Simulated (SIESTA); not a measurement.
SIESTA run on Mg2Ge (Fm-3m, 3 atoms in the cell): relaxation of cell and atoms.

Level of theory: LDA PW92, numerical atomic orbitals TZP, PseudoDojo LDA standard norm-conserving potentials (rewritten from UPF to PSML) (SIESTA).

```
CELL_PARAMETERS angstrom
      0.00000     3.18430     3.18430
      3.18430     0.00000     3.18430
      3.18430     3.18430     0.00000
ATOMIC_POSITIONS crystal
  Mg 0.75000 0.75000 0.75000
  Mg 0.25000 0.25000 0.25000
  Ge 0.00000 0.00000 0.00000
```

Reference input (self-consistent single point, DFT, LDA PW92, numerical atomic orbitals TZP, PseudoDojo LDA standard norm-conserving potentials (rewritten from UPF to PSML)): XC.functional = LDA; XC.authors = PW92; potentials = PseudoDojo LDA standard; PAO.BasisSize = TZP; PAO.EnergyShift = 0.01 Ry; MeshCutoff = 400 Ry; kgrid.MonkhorstPack = 9 9 9; OccupationFunction = MP; OccupationMPOrder = 0; ElectronicTemperature = 0.05 eV; MaxSCFIterations = 150; SCF.Mixer.Method = Pulay. This run's input differs from it in these lines:

```diff
@@ -43,2 +43,7 @@
 Diag.ParallelOverK           true
+MD.TypeOfRun                 CG
+MD.Steps                     40
+MD.MaxForceTol               0.02 eV/Ang
+MD.VariableCell              true
+MD.MaxStressTol              0.05 GPa
 WriteForces                  true
```

Output, abridged:

```
        iscf     Eharris(eV)        E_KS(eV)     FreeEng(eV)     dDmax    Ef(eV) dHmax(eV)
   scf:    1    -5645.779569    -5651.724707    -5651.724707  1.732930 -3.554095  4.804993
   scf:    2    -5652.011436    -5651.871931    -5651.871931  0.029260 -3.654423  4.158681
   scf:    3    -5652.282752    -5652.147210    -5652.147276  0.125265 -3.409240  1.199877
   scf:    4    -5652.173433    -5652.161738    -5652.161740  0.088493 -3.426534  0.052986
   scf:    5    -5652.161756    -5652.161754    -5652.161756  0.001229 -3.428766  0.018042
   scf:    6    -5652.161770    -5652.161762    -5652.161765  0.001177 -3.427974  0.000415
   scf:    7    -5652.161762    -5652.161762    -5652.161765  0.000041 -3.427935  0.000535
SCF Convergence by DM+H criterion
max |DM_out - DM_in|         :     0.0000412581
max |H_out - H_in|      (eV) :     0.0005350659
SCF cycle converged after 7 iterations

Using DM_out to compute the final energy and forces

siesta: E_KS(eV) =            -5652.1618

siesta: E_KS - E_eggbox =     -5652.1618

siesta: Atomic forces (eV/Ang):
     1    0.000000    0.000000    0.000000
     2   -0.000000   -0.000000   -0.000000
     3   -0.000000   -0.000000   -0.000000
   Tot    0.000000    0.000000    0.000000
   Max    0.000000
   Res    0.000000    sqrt( Sum f_i^2 / 3N )
   Max    0.000000    constrained

Stress tensor Voigt[x,y,z,yz,xz,xy] (kbar):        2.70        2.70        2.70        0.00        0.00        0.00
(Free)E + p*V (eV/cell)    -5652.2704
Target enthalpy (eV/cell)    -5652.1618

   [... lines left out ...]
siesta: Pressure (static):         -2.69564488  kBar
siesta: Pressure (total):         -2.69564488  kBar
No target stress found, assuming hydrostatic MD.TargetPressure.
Target stress (kBar)
outcell: Cell volume (Ang**3)        :     62.2371
        iscf     Eharris(eV)        E_KS(eV)     FreeEng(eV)     dDmax    Ef(eV) dHmax(eV)
siesta: Pressure (static):         19.77497448  kBar
siesta: Pressure (total):         19.77497448  kBar
outcell: Cell volume (Ang**3)        :     64.2829
        iscf     Eharris(eV)        E_KS(eV)     FreeEng(eV)     dDmax    Ef(eV) dHmax(eV)
   [... lines left out ...]
   3 15.286   1.367   0.189  -0.110   0.928   0.928   0.928  -0.907  -0.907
             -0.907   1.162   1.162   1.162   2.006   2.006   2.008   2.006

              2.008   0.060   0.060   0.039   0.060   0.039

mulliken: Qtot =       34.000

Mulliken Atomic Populations:
Atom #   charge [q] valence [e]  Species
     1     0.643067    9.356933  Mg
     2     0.643067    9.356933  Mg
     3    -1.286133   15.286133  Ge
 Total     0.000000
```

The run converged. 

Summary of the result:
Free energy E − TS: -5652.1620 eV
Top of the valence band (on the code's own zero): -3.54 eV
Gap on the k-point mesh: 0.22 eV
Pressure: 0.00 GPa
Final cell: a = 4.4965 Å, b = 4.4965 Å, c = 4.4965 Å, α = 60.00°, β = 60.00°, γ = 60.00°
Final volume per atom: 21.43 Å³
Relaxation steps: 3

The starting cell comes from a database of computed structures (which also holds hypothetical and non-ambient phases and stackings), without a prior relaxation at this level. Values carry the incompleteness of an atom-centred basis.
